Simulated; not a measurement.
Consider a (001) superlattice of 1 layers of AlN and 3 of TiN (both in the rock salt type), in-plane lattice that of AlN; the cell holds Al1N4Ti3 (AlN held in this type, which need not be the stable form).

The numbers are results of PBE (plane waves to 420 eV, PAW), not measurements. Spin–orbit coupling is left out; the runs are not spin-polarised. Its k-point mesh 13×13×5, Fermi–Dirac width 0.05 eV.

**Question.** Predict its period.

**Answer.** 
```
Item                                                                                   Result
----------------------------------------------------------------------  ---------------------
period                                                                                 8.62 Å
in-plane lattice vector                                                               2.878 Å
strain of bulk TiN held on this lattice, in plane and along the normal  -4.15 %, then +1.80 %
```
